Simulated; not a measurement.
Data:

End structure of the (11-20) surface of 4H silicon carbide in its 1x1 cell (cut with top plane 4 C + 4 Si, bottom plane 4 C + 4 Si), relaxed from an ideal cut (the real face may reconstruct), outermost plane spacing 1.55 Å in the ideal cut:

```xyz
64
Lattice="5.3591 0.0000 0.0000 0.0000 10.1293 0.0000 0.0000 0.0000 27.0000" Properties=species:S:1:pos:R:3 pbc="T T T"
C      2.6789     3.2060     8.0480
C      2.6802     8.2707     8.0480
C      4.4344     5.7683     8.1576
C      0.9247     0.7036     8.1576
Si     2.5054    -0.1096     8.2953
Si     2.8537     4.9550     8.2953
Si     4.2676     7.5098     8.3468
Si     1.0915     2.4451     8.3468
C     -0.0214     3.1960     9.6241
C      0.0214     8.2606     9.6241
C      1.7742     5.7161     9.6043
C      3.5849     0.6515     9.6043
Si    -0.0069     0.0205     9.6028
Si     0.0069     5.0851     9.6028
Si     1.7924     7.6106     9.5569
Si     3.5667     2.5459     9.5569
C      2.6856     3.1635    11.1638
C      2.6735     8.2281    11.1638
C      4.4797     5.6941    11.1898
C      0.8795     0.6294    11.1898
Si     2.6669    -0.0013    11.1816
Si     2.6922     5.0634    11.1816
Si     4.4652     7.5982    11.1921
Si     0.8939     2.5335    11.1921
C     -0.0033     3.1697    12.7318
C      0.0033     8.2343    12.7318
C      1.7900     5.6952    12.7174
C      3.5691     0.6305    12.7174
Si    -0.0037     0.0035    12.7315
Si     0.0037     5.0681    12.7315
Si     1.7903     7.5999    12.7155
Si     3.5689     2.5352    12.7155
C      2.6762     3.1697    14.2682
C      2.6829     8.2343    14.2682
C      4.4696     5.6952    14.2826
C      0.8895     0.6305    14.2826
Si     2.6758     0.0035    14.2685
Si     2.6833     5.0681    14.2685
Si     4.4698     7.5999    14.2845
Si     0.8893     2.5352    14.2845
C      0.0060     3.1635    15.8362
C     -0.0060     8.2281    15.8362
C      1.8001     5.6941    15.8102
C      3.5590     0.6294    15.8102
Si    -0.0127    -0.0013    15.8184
Si     0.0127     5.0634    15.8184
Si     1.7857     7.5982    15.8079
Si     3.5734     2.5335    15.8079
C      2.6582     3.1960    17.3759
C      2.7009     8.2606    17.3759
C      4.4537     5.7161    17.3957
C      0.9054     0.6515    17.3957
Si     2.6727     0.0205    17.3972
Si     2.6864     5.0851    17.3972
Si     4.4720     7.6106    17.4431
Si     0.8871     2.5459    17.4431
C     -0.0007     3.2060    18.9520
C      0.0007     8.2707    18.9520
C      1.7548     5.7683    18.8424
C      3.6043     0.7036    18.8424
Si    -0.1742    -0.1096    18.7047
Si     0.1742     4.9550    18.7047
Si     1.5880     7.5098    18.6532
Si     3.7711     2.4451    18.6532
```

Slab: 64 atoms, C32Si32, 10.8 Å thick at the start; k 3x2x1, smearing 0.025 eV, dipole-corrected; single point; on the structure that PBE left under its start's symmetry; no spin, no spin-orbit, no U.

**Question.** Predict the ionisation potential (bulk valence edge below the top vacuum level) from HSE06, at the PBE geometry.

**Answer.** 6.47 eV

**Question.** Estimate the electron affinity (the ionisation potential less the bulk band gap) that HSE06, at the PBE geometry returns for this input.

**Answer.** 3.33 eV

**Question.** What is the computed surface energy (mean of both faces) (HSE06, at the PBE geometry)?

**Answer.** 3.01 J/m²
